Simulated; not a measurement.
The parent structure is TiTe₂ in the CdI2 type structure (space group P-3m1, No. 164; layered, stacked along the Cartesian z axis).

TiTe$_{2}$ is taken in the trigonal space group P-3m1 (No. 164), the CdI2 type structure, Pearson symbol hP3. Lattice parameters: a = b = 3.6975 Å, c = 6.3848 Å, α = β = 90.00°, γ = 120.00°. Ti on 1a is surrounded by 6 Te at 2.748 Å (octahedral). Te on 2d sees 3 Ti at 2.748 Å (trigonal pyramidal). (Neighbours: up to the widest gap in distance over summed covalent radii, below 1.35, at either atom; cation-cation and far metal-metal contacts left out.)

The values are results of PBE-D3(BJ) (PAW; 420 eV plane waves; no SOC), earlier PAW set, not measurements.

Before the change:

```
Property               Value
-------------------  -------
Lattice parameter a  3.697 Å
c/a ratio              1.727
Band gap                zero
```

Perturbation: Pt takes the place of Te on all its sites, then cell and atoms are relaxed.

Tabulated Pauling electronegativity and covalent radius: Te 2.10, 1.38 Å; Pt 2.28, 1.36 Å.

**Question.** Predict the new lattice parameter a.

**Answer.** The lattice parameter a decreases by 0.9019 Å to 2.796 Å.

**Question.** What happens to the c/a ratio?

**Answer.** The c/a ratio grows by 0.6707, from 1.727 to 2.397.

**Question.** What happens to the band gap?

**Answer.** The band gap stays zero.

Stability against distortions was not tested. As relaxed here, TiPt2 is a hypothetical phase, not in the database extracts checked. The final runs are not spin-polarised. TiPt2 changed shape or symmetry markedly on relaxing and may have left the parent's structure type.
